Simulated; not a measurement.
Wall time (energy and forces) at one geometry of coronene (C24H12) on 72 threads on Grace (Neoverse V2), one socket. Gaussian bases, the program's default integral fits, an otherwise idle machine; small jobs can leave threads idle. Runs that failed, didn't converge or took under 1.5 s, and coupled-cluster runs on cards, are not listed; times within a tenth of each other aren't ordered, and start-up weighs on times of seconds.

| level/basis | basis functions | runs | time |
|---|---|---|---|
| PBE/def2-TZVPD | 996 | 1 | 7.8 s |
| r2SCAN/def2-TZVPD | 996 | 1 | 10.0 s |
| PBE0/def2-TZVPD | 996 | 1 | 14.1 s |
| wB97M-V/def2-TZVPD | 996 | 1 | 24.8 s |
